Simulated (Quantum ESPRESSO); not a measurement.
Quantum ESPRESSO 7.5 runs on several systems. Level: DFT, PBE, plane waves, SSSP 1.1.2 efficiency PBE. Common settings: task = scf, ecutwfc = 45 Ry, ecutrho = 360 Ry, occupations = smearing, tprnfor = true, tstress = false, diagonalization = david (default), mixing_mode = plain (default), mixing_beta = 0.7 (default), mixing_ndim = 8 (default).

One run each, counts alone.

| no. | system | kind | k_points | smearing | degauss | conv_thr | -nk | cell edges (Å) | k-points computed | bands | electrons | layout | SCF iterations |
|---|---|---|---|---|---|---|---|---|---|---|---|---|---|
| 1 | diamond-structure Si with 2 P on Si sites (Si14P2), unrelaxed at the host's lattice constant, 16 atoms | compound, bulk | 2×2×2 | gaussian | 0.005 Ry | 1.6e-08 Ry | 2 | 7.7×7.7×7.7 | 6 | 40 | 66 | 8 ranks | 12 |
| 2 | bcc Mo, atoms displaced (Mo10), 10 atoms | metal, long cell | 4×4×1 | mv | 0.02 Ry | 1e-08 Ry | 4 | 3.1×3.1×15.7 | 10 | 84 | 140 | 8 ranks | 31 |
| 3 | hcp Ru, atoms displaced (Ru8), 8 atoms | metal, bulk | 3×3×3 | mv | 0.02 Ry | 8e-09 Ry | 8 | 5.4×5.4×4.3 | 14 | 77 | 128 | 8 ranks | 18 |
| 4 | W(110) slab of 8 layers, 1x1, atoms displaced (W8), unrelaxed, 8 atoms | metal, slab or sheet | 5×6×1 | mv | 0.02 Ry | 8e-09 Ry | 8 | 3.2×2.7×24.7, vacuum 9 | 28 | 67 | 112 | 8 ranks | 33 |
| 5 | unreconstructed Si(100) slab of 10 layers, 1x1 (Si10), unrelaxed, 10 atoms | group-14 elements, slab or sheet | 4×4×1 | mv | 0.02 Ry | 1e-08 Ry | 2 | 3.8×3.8×21.2, vacuum 9 | 9 | 24 | 40 | 8 ranks | 15 |
| 6 | diamond-structure Si with 2 B on Si sites (Si14B2), unrelaxed at the host's lattice constant, 16 atoms | compound, bulk | 3×3×3 | gaussian | 0.005 Ry | 1.6e-08 Ry | 2 | 7.7×7.7×7.7 | 6 | 37 | 62 | 8 ranks | 13 |

Changes, each made alone in every run:
A. mixing_mode: plain (default) → TF
B. mixing_mode: plain (default) → TF; mixing_beta: 0.7 (default) → 1

**Question.** Predict, system by system, whether each change lowers, keeps or raises the SCF iterations (bar: a quarter, and three at the least).

**Answer.** 
- A helps for 2, 3, 4 and costs for no system; within the bar: 1, 5, 6.
- B helps for 2, 3, 4, 6 and costs for no system; within the bar: 1, 5.

```tsv
no.	before	A (ratio)	B (ratio)
1	12	12 (1.0)	10 (0.83)
2	31	11 (0.35)	11 (0.35)
3	18	12 (0.67)	11 (0.61)
4	33	21 (0.64)	20 (0.61)
5	15	16 (1.1)	13 (0.87)
6	13	11 (0.85)	8 (0.62)
```

Pairs with a ratio agree in their result (bars such as 1.0 meV/atom in energy, 10 meV/Å in forces (largest component)).
